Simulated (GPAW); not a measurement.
# Several settings converged on TiSe2 (P-3m1, 3 atoms in the cell)

```yaml
crystal:
  lattice:
    - [1.76469, -3.05653, 0.00000]
    - [1.76469, 3.05653, 0.00000]
    - [0.00000, 0.00000, 5.99197]
  atoms:
    - { symbol: Ti, position: [0.00000, 0.00000, 0.00000] }
    - { symbol: Se, position: [0.33333, 0.66667, 0.25500] }
    - { symbol: Se, position: [0.66667, 0.33333, 0.74500] }
```

Base method: PBE, GPAW PAW datasets PBE (gpaw-data 1.0.1) (plane waves; GPAW 25.7.0).

Base settings: mode = pw; ecut = 850 eV; xc = PBE; kpts = 5 5 3; mesh shift (steps) = 0 0 0; occupations.name = fermi-dirac; occupations.width = 0.1 eV; nbands = -7; convergence.density = 1e-05 e/electron; convergence.energy = 1e-05 eV/electron.

The count of work is k-points × plane waves × bands × iterations; it is no time. Core times come from one kind of shared machine, to one figure; runs under 30 s give none.

**The force threshold of a relaxation**

On TiSe2 (P3m1, 3 atoms in the cell): one atom moved by 0.15 angstrom.

In this ladder: optimizer = BFGS.

The mesh stays at the base's, so the ladder's end is converged at best in this setting alone.

Only quantities that move along the ladder and can be compared are tabulated.

| fmax | free energy less the last step's (meV/atom) | largest force left (eV/Å) | relaxation steps | core time / last (rough) |
|---|---|---|---|---|
| 0.2 eV/Å | 0.16 | 0.0889 | 2 | 0.6 |
| 0.1 eV/Å | 0.16 | 0.0889 | 2 | 0.6 |
| 0.05 eV/Å | 0.05 | 0.0425 | 3 | 0.5 |
| 0.03 eV/Å | 0.00 | 0.0135 | 5 | 0.7 |
| 0.02 eV/Å | 0.00 | 0.0135 | 5 | 0.7 |
| 0.01 eV/Å | 0.00 | 0.0047 | 6 | 0.8 |
| 0.005 eV/Å | 0.00 | 0.0047 | 6 | 1 |
| 0.002 eV/Å | 0.00 | 0.0017 | 7 | 1 |
| 0.001 eV/Å | 0.00 | 0.0003 | 8 | 1 |

Coarsest fmax that holds the largest force left within 0.01 eV/Å of the last step, with all finer ones: 0.01 eV/Å; the step before is off by 0.013 eV/Å.

Coarsest fmax that holds the free energy within 0.1 meV/atom of the last step, with all finer ones: 0.05 eV/Å; the step before is off by 0.16 meV/atom.

**The size of a vacancy's supercell**

On TiSe2 (P-3m1, 3 atoms in the cell), and larger cells.

Steps: 1 x 1 x 1 supercell, one Se atom taken out, nothing relaxed; 2 x 1 x 1 supercell, one Se atom taken out, nothing relaxed; then 2 x 2 x 1 and 2 x 2 x 2, with the mesh thinned roughly in proportion (5 5 3, 3 5 3, 3 3 3, 3 3 2). The last step doubles the cell along c alone, so the distance between vacancies within a layer is not tested past 2 x 2.

Only quantities that move along the ladder and can be compared are tabulated.

| atoms | energy of the cell with the vacancy less the whole one (holds the removed atom on the program's zero: only its change counts) (eV) | count of work / last | core time / last (rough) |
|---|---|---|---|
| 3 | 6.598 | 0.034 | – |
| 6 | 6.217 | 0.26 | 0.2 |
| 12 | 6.038 | 0.26 | 0.2 |
| 24 | 6.022 | 1.0 | 1 |

Smallest size that holds the energy of the cell with the vacancy less the whole one (holds the removed atom on the program's zero: only its change counts) within 0.05 eV of the last step, with all finer ones: 12, at 0.26 of the last step's count of work and about 0.2 of the last step's time; the step before is off by 0.19 eV.

On the base run: the starting cell has typed, rounded lattice constants, without a prior relaxation at this level. Its lattice was rescaled by up to half a per cent. Spin polarisation is off, so a magnetic state, if there is one, cannot be reached. Without a gap this mesh is coarse (it stands for a supercell whose shortest vector is 18 Å).
